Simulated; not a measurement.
**PbTe: pressure series**

Start from PbTe in the rock salt structure (space group Fm-3m, No. 225; a = 6.534 Å).

Cell and atoms are relaxed at each pressure.

The values are results of r2SCAN/PAW, without spin-orbit coupling, not measurements.

Two rows of this table had their results exchanged by mistake.

| pressure | volume per atom (Å³) | shortest distance (Å) | band gap |
|---|---|---|---|
| pressure −2 GPa | 36.80 | 3.326 | 1.19 eV |
| pressure −1 GPa | 29.95 | 3.106 | 0.69 eV |
| pressure 0.9 GPa | 34.18 | 3.245 | 1.05 eV |
| pressure 2.1 GPa | 33.34 | 3.219 | 0.99 eV |
| pressure 4.5 GPa | 31.95 | 3.173 | 0.88 eV |
| pressure 9 GPa | 35.77 | 3.295 | 1.14 eV |
| pressure 15 GPa | 28.02 | 3.037 | 0.47 eV |
| pressure 22.5 GPa | 26.26 | 2.972 | 0.21 eV |
| pressure 30 GPa | 24.90 | 2.920 | zero |

Which two?

The rows for pressure −1 GPa and pressure 9 GPa: the volume has to fall steadily with pressure, so 35.77 Å³ belongs to pressure −1 GPa and 29.95 Å³ to pressure 9 GPa.

With Pb and Te present, leaving out spin-orbit coupling can change the band edges. Load acts through the strain it causes; cell and atoms are relaxed under it. No phonon test of stability was made. Competing high-pressure phases were not computed. The final runs are not spin-polarised. Gaps under 0.05 eV, about the width of the smearing, are given as zero. The zero or small gap of PbTe under pressure 22.5 GPa and PbTe under pressure 30 GPa can change with the level of theory.
